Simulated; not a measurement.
zinc blende GaN, (110) cell, strained to AlN (GaN held in this type, which need not be the stable form; held in plane at the lattice of AlN): strain -3.20 and -3.20 % in plane, +1.95 % along the normal after relaxing.

```xyz
4
Lattice="3.1135 0.0000 0.0000 0.0000 4.4031 0.0000 0.0000 0.0000 3.2791" Properties=species:S:1:pos:R:3 pbc="T T T"
Ga     0.0000    -0.0193     0.0000
N      1.5567     1.1201     0.0000
Ga     1.5567     2.1822     1.6395
N      0.0000     3.3216     1.6395
```

Values marked by level come from PBE (plane waves to 420 eV, PAW); r2SCAN (plane waves to 500 eV, PAW); PBE with spin-orbit coupling (plane waves to 420 eV, PAW); HSE06 (plane waves to 420 eV, PAW); HSE06 with spin-orbit coupling (plane waves to 420 eV, PAW). Geometries and values that name no level are of the first. Values not marked SOC have no spin–orbit coupling; PBE gaps are too small against experiment. Its k-point mesh 10×7×9, Fermi–Dirac width 0.01 eV. HSE06 ran on meshes of its own (6×5×6, 5×4×5); its edges and gaps are taken over the mesh and over extra points off it, mostly where PBE has its edges.

All levels ran on one geometry.

```tsv
level	mesh	gap (eV)	valence edge over the mean potential (eV)	conduction edge (eV)
PBE	10×7×9	1.64	4.70	6.33
r2SCAN	10×7×9	2.05	4.42	6.47
HSE06	6×5×6	…	…	…
PBE+SOC	10×7×9	1.64	4.70	6.33
HSE06+SOC	5×4×5	…	…	…
```

Task: Complete the blanks.

Result: 
- HSE06, gap (eV): 2.89
- HSE06, valence edge over the mean potential (eV): 3.85
- HSE06, conduction edge (eV): 6.75
- HSE06+SOC, gap (eV): 2.90
- HSE06+SOC, valence edge over the mean potential (eV): 3.85
- HSE06+SOC, conduction edge (eV): 6.75
